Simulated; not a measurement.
**CaF2: pressure series**

The parent structure is CaF2 in the fluorite structure (space group Fm-3m, No. 225; a = 5.421 Å).

Cell and atoms are relaxed at each pressure.

Level of theory: plane-wave PAW DFT at the PBEsol level (unnamed code 420 eV), no spin-orbit coupling.

| P (GPa) | V (Å³/atom) |
|---|---|
| -1.99 | 13.599 |
| -0.99 | 13.429 |
| 2.99 | 12.852 |
| 6.99 | 12.386 |
| 14.99 | 11.663 |
| 29.99 | 10.720 |
| 49.99 | 9.876 |
| 74.99 | 9.144 |
| 99.98 | 8.606 |

Question: Fit a third-order Birch–Murnaghan equation of state.

Answer: Least squares on P(V) = (3B₀/2)[(V₀/V)^(7/3) − (V₀/V)^(5/3)]·[1 + (3/4)(B₀′ − 4)((V₀/V)^(2/3) − 1)] gives V₀ = 13.27 Å³/atom, B₀ = 87 GPa and B₀′ = 4.4.

Load acts through the strain it causes; cell and atoms are relaxed under it. No phonon test of stability was made. No other phases were tried under pressure.
